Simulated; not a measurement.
Q: Name crystals whose electron-phonon coupling λ lies between 0.58 and 0.9 and whose logarithmic mean phonon energy lies between 13.6 and 21 meV, by PBEsol, DFPT electron-phonon coupling, linearised Boltzmann equation.

A: Many crystals can fit; among those computed here:
- Re (P6_3/mmc): 0.68, 15.4 meV
- NiS (P6_3/mmc): 0.78, 13.8 meV

Metals; harmonic phonons. Halving the electron mesh moves these values by up to 5 %; q meshes are mostly untested. Spin-orbit coupling is left out.

Formula and space group known from diffraction (Crystallography Open Database), not checked to be the room-temperature form: NiS (P6_3/mmc). Treated as nonmagnetic (a ferromagnetic start lost its moment, other orders weren't tried): NiS (P6_3/mmc). The missing spin-orbit coupling matters most for Re (P6_3/mmc).
